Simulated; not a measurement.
Starting geometry of a relaxation of a model of amorphous Si$_{20}$O$_{32}$C$_{6}$H$_{16}$, as a machine-learned potential (CHGNet) left it. It is a model cell: composition and starting density were chosen by hand, and all elements were melted together.

```
C3H8O16Si10
1.0
   10.23396     0.00000     0.00000
    0.00000    10.23396     0.00000
    0.00000     0.00000    10.23396
Si O C H
20 32 6 16
Direct
  0.35738   0.18620   0.35450
  0.82070   0.93301   0.95598
  0.36023   0.33704   0.15619
  0.58632   0.76989   0.85872
  0.86622   0.35334   0.40508
  0.22907   0.79815   0.14747
  0.10737   0.20444   0.53847
  0.65023   0.06163   0.77671
  0.32128   0.07249   0.04260
  0.95804   0.71200   0.07985
  0.58728   0.25111   0.08232
  0.56151   0.65876   0.14922
  0.19604   0.53325   0.01490
  0.88953   0.31725   0.09828
  0.92975   0.89194   0.44340
  0.13879   0.82391   0.63714
  0.04868   0.15333   0.90599
  0.54300   0.98213   0.49542
  0.37014   0.82517   0.66378
  0.81688   0.64118   0.35321
  0.65684   0.65940   0.77422
  0.89549   0.30495   0.25572
  0.06629   0.26683   0.79450
  0.89365   0.51220   0.40581
  0.48105   0.84456   0.55127
  0.25512   0.93978   0.66302
  0.07411   0.83788   0.49363
  0.88129   0.99079   0.56171
  0.29907   0.17020   0.18023
  0.87512   0.68712   0.21224
  0.57334   0.75383   0.01422
  0.98030   0.29133   0.49664
  0.83575   0.76017   0.45740
  0.20095   0.09893   0.94186
  0.58830   0.27118   0.25008
  0.42276   0.05995   0.42480
  0.31334   0.92308   0.09583
  0.52920   0.12333   0.85867
  0.80051   0.12741   0.79430
  0.86455   0.78026   0.96992
  0.00183   0.21932   0.04494
  0.27009   0.66817   0.06362
  0.92088   0.46454   0.04937
  0.21725   0.21565   0.42163
  0.23030   0.42031   0.12352
  0.68174   0.90920   0.83749
  0.60855   0.05905   0.62353
  0.07263   0.81755   0.11797
  0.74001   0.27857   0.04795
  0.26089   0.70695   0.64164
  0.44421   0.81640   0.80380
  0.26521   0.49599   0.87583
  0.16777   0.27617   0.69995
  0.90142   0.05826   0.86335
  0.47140   0.31731   0.29507
  0.59991   0.54007   0.72280
  0.01344   0.55893   0.00115
  0.50542   0.10328   0.00380
  0.25882   0.23146   0.73551
  0.74807   0.96557   0.07699
  0.26756   0.56472   0.80927
  0.47014   0.35245   0.04381
  0.54000   0.48910   0.79615
  0.63115   0.54013   0.09875
  0.68354   0.47863   0.69563
  0.55789   0.01313   0.03308
  0.67244   0.61463   0.33497
  0.54148   0.55982   0.63465
  0.99207   0.56493   0.89538
  0.25506   0.77808   0.28898
  0.18541   0.38123   0.68784
  0.83094   0.06726   0.53573
  0.03867   0.80776   0.73985
  0.64814   0.95879   0.40171
```

Calculation: PBE, scalar-relativistic without spin-orbit coupling (plane waves to 420 eV, PAW). Sampling: the zone centre alone; Fermi-Dirac width 0.02 eV; no spin polarisation. The cell may change its volume, not its shape.

Bonds are counted up to Si-Si 2.60 Å, Si-O 1.98 Å, Si-C 2.19 Å, Si-H 1.76 Å, O-O 1.58 Å, O-C 1.70 Å, O-H 1.16 Å, C-C 1.78 Å, C-H 1.32 Å, H-H 0.90 Å. Two cations that share two anions don't count as bonded, nor two that share one unless they lie closer than Si-Si 2.38 Å, Si-C 2.00 Å, C-C 1.63 Å.

Problem. What does the relaxation do?

Solution. The energy falls by 91 meV/atom in 41 steps, and the largest force component goes from 3.66 to 0.018 eV/Å. The run converged. The volume changes by -0.2 %, to 1069.8 Å³ (the energy change holds a step of up to some meV/atom where a fresh plane-wave basis is taken at the new cell). Stress components of up to 1.6 GPa stay. Mean coordination at one set of cut-offs (metal atoms count anions alone where O, N, F or Cl are present): Si 3.85 to 3.80, O 2.06 to 2.00, C 3.67 to 3.83, H 1.06 to 1.06. A later run seeded with moments lost them.

Problem. Which 12 atoms move most, and how (Å, apart from the cell's own change and a common shift)?

Solution. 
```json
[
 {"atom": "H72", "dx": "0.64", "dy": "-0.82", "dz": "2.11"},
 {"atom": "H63", "dx": "1.89", "dy": "-0.16", "dz": "-0.11"},
 {"atom": "H65", "dx": "1.72", "dy": "0.53", "dz": "-0.16"},
 {"atom": "C56", "dx": "1.56", "dy": "0.10", "dz": "-0.08"},
 {"atom": "O29", "dx": "-0.81", "dy": "0.74", "dz": "-1.07"},
 {"atom": "H68", "dx": "1.47", "dy": "-0.12", "dz": "-0.04"},
 {"atom": "H67", "dx": "0.60", "dy": "0.64", "dz": "1.09"},
 {"atom": "H64", "dx": "-0.37", "dy": "0.47", "dz": "1.25"},
 {"atom": "O27", "dx": "-0.01", "dy": "0.44", "dz": "1.29"},
 {"atom": "O33", "dx": "1.23", "dy": "0.32", "dz": "-0.41"},
 {"atom": "H71", "dx": "0.01", "dy": "-0.88", "dz": "-1.00"},
 {"atom": "H73", "dx": "0.72", "dy": "-0.18", "dz": "1.07"}
]
```
